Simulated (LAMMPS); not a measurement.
Chemical order in Cu (fcc) with 50 % of Cu sites Au, bulk, by atom swaps with MD.

Level of theory: classical MD, pair style eam, the elements' _u3.eam files (universal-3 set of Foiles, Baskes and Daw), run in LAMMPS.

```tsv
T (K)	Warren-Cowley parameter Au-Cu, first shell (negative: neighbours more often than at random; error set to 0.002 at least)	energy change
400	-0.147 ± 0.002	-13 meV/atom
670	-0.120 ± 0.002	-12 meV/atom
940	-0.104 ± 0.004	-8 meV/atom
```

Each run started from a random arrangement, to which the energy change refers, and made about 17 swap attempts per atom in a cell of 864 atoms. Real CuAu has long-range L1₀ order at 400 K, with a far more negative parameter. The run at 400 K reached only short-range order, and it doesn't tell whether the potential or the short run is the reason.

The ± values are statistical; the model's systematic error is not in them.
